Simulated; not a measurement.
```xyz
15
Lattice="4.1256 0.0000 0.0000 -2.0628 3.5728 0.0000 0.0000 0.0000 46.4000" Properties=species:S:1:pos:R:3 pbc="T T T"
Se     0.0000     2.3819    10.0104
Bi     2.0628     1.1909    11.5898
Se     0.0000     0.0000    13.5268
Bi     0.0000     2.3819    15.4608
Se     2.0628     1.1909    17.0414
Se     0.0000     0.0000    19.6881
Bi     2.0628     1.1909    21.2691
Se     0.0000     2.3819    23.1993
Bi     0.0000     0.0000    25.1337
Se     2.0628     1.1909    26.7131
Se     0.0000     2.3819    29.3598
Bi     2.0628     1.1909    30.9411
Se     0.0000     0.0000    32.8712
Bi     0.0000     2.3819    34.8085
Se     2.0628     1.1909    36.3868
```

These are PBE+D3(BJ) (plane waves to 420 eV, PAW) values and carry that method's errors. Scalar-relativistic, without spin–orbit coupling; with elements this heavy it can move edges by tenths of an eV. Its k-point mesh 9×9×1, Fermi–Dirac width 0.01 eV. A dipole correction is on.

### Question
Name the layers and their stacking, and give its gap.

### Answer
3 layers of Bi2Se3, started at antiparallel, shifted by (1/3,2/3) (facing atoms over hollows or bridges).
```
Item                                                                             Result
---------------------------------------------------------------------  ----------------
step of the vacuum level across the stack (top less bottom)                    -0.05 eV
PBE gap over the mesh and listed points off it                          0.47 eV, direct
valence and conduction edges under the vacuum level of the lower face  5.53 and 5.06 eV
```
